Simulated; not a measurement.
TaSe₂ (P6₃/mmc, No. 194): properties by level of theory

```json
[
 {"level (code)": "PBE", "lattice parameter a (Å)": "3.471", "lattice parameter c (Å)": "___"},
 {"level (code)": "PBEsol", "lattice parameter a (Å)": "3.417", "lattice parameter c (Å)": "12.649"},
 {"level (code)": "PBE-D3(BJ)", "lattice parameter a (Å)": "___", "lattice parameter c (Å)": "___"}
]
```

Q: Fill in the missing entries.

A: 
- PBE, lattice parameter c (Å): 14.313
- PBE-D3(BJ), lattice parameter a (Å): 3.425
- PBE-D3(BJ), lattice parameter c (Å): 12.366

The program's density-functional and Hartree–Fock values are scalar-relativistic unless marked +SOC, with PAW data made under PBE.

Static lattice: no zero-point or thermal effects.
